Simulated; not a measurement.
The starting structures come from a database of crystals and need not be the phases stable at ambient conditions.

 Where the default PAW files enter, the runs use the earlier of the program's two default sets.

## Evanescent states of PbS (R3m, rock salt, not sure to be the ambient phase, 2 atoms a cell, 26.1 Å³ an atom) along the normal of (100) in hexagonal axes (a plane that contains the threefold axis, not the cube face)

Level of theory: r2SCAN (plane waves, PAW).

No gap correction and no spin-orbit coupling; mid-gap values are interpolated between computed energies.

Energies count from the valence-band top; κ is the least over a 8×4 mesh across the current.

```
E (eV)     κ (1/Å)  where
------  ----------  -----
0.03         0.028  off Γ
0.07         0.047  off Γ
0.12         0.060  off Γ
0.17    (withheld)  off Γ
0.23    (withheld)  off Γ
0.28    (withheld)  off Γ
0.33    (withheld)  off Γ
0.38    (withheld)  off Γ
0.42    (withheld)  off Γ
0.47         0.071  off Γ
0.53         0.060  off Γ
0.57         0.044  off Γ
```

Some entries are withheld; supply them.


- 0.17, κ (1/Å): 0.069
- 0.23, κ (1/Å): 0.077
- 0.28, κ (1/Å): 0.082
- 0.33, κ (1/Å): 0.084
- 0.38, κ (1/Å): 0.082
- 0.42, κ (1/Å): 0.077
